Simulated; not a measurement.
```yaml
crystal:
  lattice:
    - [4.68106, -0.00011, 0.02066]
    - [0.00038, 4.67832, -0.19825]
    - [-1.04848, -2.75267, 27.53353]
  atoms:
    - { symbol: Cd, position: [0.89673, 0.11481, 0.22362] }
    - { symbol: Cd, position: [0.35690, 0.53441, 0.10212] }
    - { symbol: Cd, position: [0.93824, 0.32264, 0.46682] }
    - { symbol: Cd, position: [0.41501, 0.72030, 0.34433] }
    - { symbol: Te, position: [0.87484, 0.56665, 0.16503] }
    - { symbol: Te, position: [0.38595, 0.98150, 0.04502] }
    - { symbol: Te, position: [0.92717, 0.77271, 0.40742] }
    - { symbol: Te, position: [0.40775, 0.17099, 0.28584] }
    - { symbol: Sn, position: [0.96058, 0.43306, 0.59639] }
    - { symbol: Sn, position: [0.45038, 0.88674, 0.54145] }
    - { symbol: O, position: [0.25985, 0.12249, 0.59889] }
    - { symbol: O, position: [0.74284, 0.19666, 0.53318] }
    - { symbol: O, position: [0.15228, 0.56522, 0.53329] }
    - { symbol: O, position: [0.66277, 0.74864, 0.59901] }
    - { symbol: Sn, position: [0.98534, 0.53651, 0.71859] }
    - { symbol: Sn, position: [0.47336, 0.98781, 0.66087] }
    - { symbol: O, position: [0.28874, 0.22718, 0.71960] }
    - { symbol: O, position: [0.77557, 0.29615, 0.65722] }
    - { symbol: O, position: [0.17026, 0.67265, 0.65718] }
    - { symbol: O, position: [0.68122, 0.84645, 0.71960] }
    - { symbol: Sn, position: [0.00712, 0.63541, 0.83888] }
    - { symbol: Sn, position: [0.49717, 0.08872, 0.78180] }
    - { symbol: O, position: [0.31742, 0.33325, 0.84091] }
    - { symbol: O, position: [0.80108, 0.39500, 0.77842] }
    - { symbol: O, position: [0.19205, 0.77770, 0.77858] }
    - { symbol: O, position: [0.70680, 0.95048, 0.84115] }
    - { symbol: Sn, position: [0.04943, 0.74768, 0.95666] }
    - { symbol: Sn, position: [0.52453, 0.19723, 0.90513] }
    - { symbol: O, position: [0.32213, 0.42897, 0.96308] }
    - { symbol: O, position: [0.82695, 0.49758, 0.89966] }
    - { symbol: O, position: [0.22161, 0.88331, 0.89767] }
    - { symbol: O, position: [0.73347, 0.03518, 0.96474] }
```

The first 8 atoms are the substrate (CdTe-zb), the rest the film (SnO2-rut).

Levels used, each named beside its values: PBE (plane waves to 420 eV, PAW); HSE06 (plane waves to 420 eV, PAW). Geometries and values that name no level are of the first. Spin–orbit coupling is left out. Its k-point mesh 5×5×1, Fermi–Dirac width 0.05 eV. HSE06 ran on meshes of its own (5×5×5, 4×4×5); its edges and gaps are taken over the mesh and over extra points off it, mostly where PBE has its edges.

Task: Describe the bonding at the interfaces and give the band alignment.

Result: A periodic stack without vacuum, rutile SnO2 (0 0 1) on zinc-blende CdTe (0 0 1) (film strained to the substrate, started from cuts of the bulks and a machine-learned relaxation; metallic at this level, with no gap by band count; slabs Cd4Te4 and Sn8O16, which can lie off the formulas): substrate slab Cd4Te4, film Sn8O16, surface cells [[1, 0], [1, 1]] and [[0, 1], [-1, 0]], film strained by -3.0 and -3.0 %, outermost planes Te/Cd and OSn/OSn as cut, which need not be the usual terminations and can put a slab off its formula.
The interface area is 21.9 Å² and the period is 27.40 Å. The heights between the nearest atoms of the two slabs at the two interfaces comes out as 1.82 and 2.20 Å and the Cd–O contacts across the interfaces within 1.22 times the sum of covalent radii is 2, mean 2.23 Å. The Sn–Te contacts across the interfaces within 1.22 times the sum of covalent radii is 1, mean 2.94 Å and the PBE gap of the stack on the mesh, by band count is none or nearly none, so that the stack is metallic at this level. The two interfaces is unlike, so that offsets are their mean, the Fermi level over the substrate's valence edge (PBE) is +0.43 eV and the valence offset, film less substrate (PBE, at the middle of a substrate layer that carries a field) comes out as -0.45 eV. The conduction offset (PBE, at the middle of a substrate layer that carries a field) is -0.09 eV and the valence offset, film less substrate (HSE06 edges on the PBE line-up, at the middle of a substrate layer that carries a field) is -1.31 eV. The conduction offset (HSE06 edges on the PBE line-up, at the middle of a substrate layer that carries a field) comes out as -0.05 eV and the spin-polarised check at this geometry is keeps a moment, energy -0.01 eV. The slope of the mean potential energy in the substrate comes out as -7.9 MV/cm × e and the levels of the stack inside the substrate's PBE gap at the listed points (of the film's bands or of the interfaces) comes out as 4.
